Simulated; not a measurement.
Take C in the diamond structure (space group Fd-3m, No. 227) as the base.

```
CELL_PARAMETERS angstrom
      0.00000     1.78581     1.78581
      1.78581     0.00000     1.78581
      1.78581     1.78581     0.00000
ATOMIC_POSITIONS crystal
  C  0.50000 0.50000 0.50000
  C  0.75000 0.75000 0.75000
```

Cartesian axes are those of the cell as printed.

Calculations: unnamed code, PBE, PAW, cutoff 420 eV, no spin-orbit coupling, earlier PAW set.

For the base:

- Volume per atom = 5.70 Å³
- Band gap = 4.13 eV

Now apply this change: uniaxial stress, 8 GPa compression along x; all other stress components relax to zero.

What does the calculation give for the volume per atom after the change?

The volume per atom drops by 0.035 Å³ to 5.66 Å³.

Estimate the effect on the band gap.

The band gap decreases by 0.21 eV to 3.92 eV.

Load acts through the strain it causes; cell and atoms are relaxed under it. Beyond what the load breaks, stability against distortions was not tested.
